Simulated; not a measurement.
The complex Al vacancy + C interstitial in fcc Al (C relaxed to 2.24 Å from the emptied Al site, in the neighbouring octahedral void with five Al around it) and its isolated parts, neutral cells.

Computed with PBE, PAW (plane waves to 420 eV). Set-up: 108-site cell; 4×4×4 shifted k-points; not converged in cell size; the relaxation kept the symmetry of the starting site.

| defect | charge | E_f, elements as references (eV) |
|---|---|---|
| Al vacancy | 0 | 0.58 |
| C interstitial [void with 6Al nearest] | 0 | 1.45 |

Q: Is the complex bound, and by how much?

A: The complex has E_f = 1.84 eV: 0.58 + 1.45 − (1.84) = 0.19 eV, within the error of this cell, so no clear binding.
